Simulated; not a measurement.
The structure below was relaxed with PBEsol (PAW; 420 eV plane waves; no spin-orbit coupling).

Space group Pmn2₁ (No. 31); a = 3.335 Å, b = 6.749 Å, c = 4.723 Å, α = β = γ = 90.00°

```csv
atom,site,symmetry,x,y,z
N,2a,m..,0.0000,0.3946,0.7261
N,2a,m..,0.5000,0.1414,0.2790
Ga,2a,m..,0.5000,0.3843,0.4968
In,2a,m..,0.0000,0.1364,0.9980
```

Question: Write out a cell with all atoms.

Answer: 
```
InGaN2
1.0
    3.33491     0.00000     0.00000
    0.00000     6.74932     0.00000
    0.00000     0.00000     4.72295
N Ga In
4 2 2
Direct
  0.50000   0.60537   0.22612
  0.00000   0.85863   0.77905
  0.50000   0.14137   0.27905
  0.00000   0.39463   0.72612
  0.00000   0.61572   0.99684
  0.50000   0.38428   0.49684
  0.50000   0.86361   0.49799
  0.00000   0.13639   0.99799
```
This is the conventional cell.

Each cell is one ordered arrangement of few atoms, which overstates ordering effects compared with a random alloy. Stability against distortions was not tested. The cell was made from InN by this change: x(Ga) = 0.5, 8 atoms, Pmn2_1.
